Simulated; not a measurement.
Starting structure for Co on the (0001) surface of wurtzite GaN (2x2 with 3 H on 4 top atoms; a constructed slab, bottom: 3 H on 4 bottom sites), one in a cell of 36 Å², started at the site 'top H #2'.

Host crystal: wurtzite GaN, with a band gap (PBE, scalar-relativistic without spin-orbit coupling).

```yaml
crystal:
  lattice:
    - [6.43695, 0.00000, 0.00000]
    - [-3.21848, 5.57456, 0.00000]
    - [0.00000, 0.00000, 33.00000]
  atoms:
    - { symbol: N, position: [0.33363, 0.16637, 0.32521] }
    - { symbol: N, position: [0.83273, 0.16637, 0.32520] }
    - { symbol: N, position: [0.33363, 0.66727, 0.32520] }
    - { symbol: N, position: [0.83333, 0.66667, 0.32295] }
    - { symbol: Ga, position: [0.16665, 0.33335, 0.34415] }
    - { symbol: Ga, position: [0.67412, 0.34820, 0.34302] }
    - { symbol: Ga, position: [0.15180, 0.82588, 0.34302] }
    - { symbol: Ga, position: [0.67409, 0.82591, 0.34303] }
    - { symbol: N, position: [0.16667, 0.33333, 0.40304] }
    - { symbol: N, position: [0.66667, 0.33333, 0.40304] }
    - { symbol: N, position: [0.16667, 0.83333, 0.40304] }
    - { symbol: N, position: [0.66667, 0.83333, 0.40304] }
    - { symbol: Ga, position: [0.33333, 0.16667, 0.42262] }
    - { symbol: Ga, position: [0.83333, 0.16667, 0.42262] }
    - { symbol: Ga, position: [0.33333, 0.66667, 0.42262] }
    - { symbol: Ga, position: [0.83333, 0.66667, 0.42262] }
    - { symbol: N, position: [0.33312, 0.16688, 0.48213] }
    - { symbol: N, position: [0.83356, 0.16649, 0.48230] }
    - { symbol: N, position: [0.33351, 0.66644, 0.48230] }
    - { symbol: N, position: [0.83313, 0.66687, 0.48236] }
    - { symbol: Ga, position: [0.16689, 0.33311, 0.50215] }
    - { symbol: Ga, position: [0.66624, 0.33318, 0.50199] }
    - { symbol: Ga, position: [0.16682, 0.83376, 0.50199] }
    - { symbol: Ga, position: [0.66670, 0.83330, 0.50237] }
    - { symbol: N, position: [0.16712, 0.33288, 0.56158] }
    - { symbol: N, position: [0.66570, 0.33280, 0.56148] }
    - { symbol: N, position: [0.16720, 0.83430, 0.56148] }
    - { symbol: N, position: [0.66662, 0.83338, 0.56251] }
    - { symbol: Ga, position: [0.33338, 0.16662, 0.58276] }
    - { symbol: Ga, position: [0.83586, 0.17189, 0.58136] }
    - { symbol: Ga, position: [0.32811, 0.66414, 0.58136] }
    - { symbol: Ga, position: [0.83596, 0.66404, 0.58131] }
    - { symbol: N, position: [0.33336, 0.16664, 0.64136] }
    - { symbol: N, position: [0.83547, 0.17096, 0.64146] }
    - { symbol: N, position: [0.32904, 0.66453, 0.64146] }
    - { symbol: N, position: [0.83552, 0.66448, 0.64142] }
    - { symbol: Ga, position: [0.16912, 0.33088, 0.66457] }
    - { symbol: Ga, position: [0.66182, 0.33092, 0.66457] }
    - { symbol: Ga, position: [0.16908, 0.83818, 0.66457] }
    - { symbol: Ga, position: [0.66670, 0.83330, 0.64964] }
    - { symbol: H, position: [0.33203, 0.16797, 0.29412] }
    - { symbol: H, position: [0.83594, 0.16797, 0.29411] }
    - { symbol: H, position: [0.33203, 0.66406, 0.29411] }
    - { symbol: H, position: [0.16612, 0.33388, 0.71184] }
    - { symbol: H, position: [0.66790, 0.33411, 0.71184] }
    - { symbol: H, position: [0.16589, 0.83210, 0.71184] }
    - { symbol: Co, position: [0.66790, 0.33411, 0.76033] }
```

All values below come from PBE (plane waves to 420 eV, PAW).

Set-up: 47 atoms, 13.8 Å thick at the start with caps and adatoms under the adsorbate (thin: gaps and levels are the slab's own); mesh 4x4x1; 0.01 eV smearing; dipole correction on; 23 atoms held, the rest relaxed; no symmetry held; spin-polarised, no spin-orbit, no U, no dispersion correction. Held atoms (counted from 1): 1, 2, 3, 4, 5, 6, 7, 8, 9, 10, 11, 12, 13, 14, 15, 16, 17, 18, 19, 20, 41, 42, 43.

Task: Which atoms move most when this structure relaxes, how far, and what energy is gained?

Result: the energy falls by 2.29 eV. The run ends with a moment of 1.1 μB a cell, a value that depends on the mesh. At the end it is bonded to 3 Ga + 3 H. In PBE this state lies 0.09 eV over the lowest of the starts that converged ('hollow H'). Moves over a fifth of the largest (Å, atoms counted from 1):

| atom | Δx | Δy | Δz |
|---|---|---|---|
| Co47 | -1.46 | -1.02 | -1.42 |
| H46 | -0.42 | 0.29 | 0.23 |
| H45 | -0.46 | 0.21 | 0.24 |

Path of the relaxation:

```
step  E − E_final (eV)
----  ----------------
1                2.286
5                2.188
8                2.090
12               1.453
16               0.128
20               0.090
23               0.048
29               0.000
```
